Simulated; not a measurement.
This concerns the energy of the reaction as written. Reaction: cell B → cell A. The sign is products less reactants.

Cell A: a sheet of composition Zn, 1 atom, square cell of 2.50 Å (6.2 Å²), symmetry P4/mmm, 0.0 Å thick under 16 Å of vacuum, in-plane vectors relaxed; planes from bottom to top: Zn; a model cell; spin state with PBE: run without spin, k-point mesh 24×24×1.
```yaml
crystal:
  lattice:
    - [2.49983, 0.00000, 0.00000]
    - [0.00000, 2.49983, 0.00000]
    - [0.00000, 0.00000, 16.00000]
  atoms:
    - { symbol: Zn, position: [0.00000, 0.00000, 0.50000] }
```

Cell B: a sheet of composition Zn laid out as a (0001) plane of Zn (hcp, P6₃/mmc), 1 atom, hexagonal cell of 2.64 Å (6.1 Å²), symmetry P6/mmm, 0.0 Å thick under 16 Å of vacuum, in-plane vectors held at the crystal's; planes from bottom to top: Zn; all atoms within 0.5 Å of the crystal's sites, so no reconstruction; a model cell; spin state with PBE: run without spin, k-point mesh 20×20×1.
```
CELL_PARAMETERS angstrom
      2.64430     0.00000     0.00000
     -1.32215     2.29003     0.00000
      0.00000     0.00000    16.00000
ATOMIC_POSITIONS crystal
  Zn 0.00000 0.00000 0.50000
```

Plane-wave PAW calculations with the program, its default PAW set, cutoff 420 eV, 500 eV for r2SCAN. The structures are at rest with PBE, within the held lattices; other levels are single points on them. Neutral cells; Fermi-Dirac smearing of at most 0.10 eV in the solids, energies taken to zero width. The lattices are those relaxed with PBE or held as stated, so at other levels the solids can be strained, which adds to the spread. A dispersion term (D3(BJ), or D4 for r2SCAN) was computed beside these levels and is taken off wherever the name lacks it. No zero-point or thermal terms. The cells' k-point meshes differ in density, so the last digit is unsettled. With one atom a cell, neither sheet has positions to relax. Cell A's lattice was kept square as it relaxed.

**Question.** Estimate the value that PBE returns for this input.

**Answer.** 0.23 eV, for cell B → cell A.

**Question.** How does the value move with the functional?

**Answer.** 
| Functional | value (eV) | less PBE |
|---|---|---|
| r2SCAN | 0.27 | 0.04 |

The levels span only 0.04 eV, and both put cell B lower.
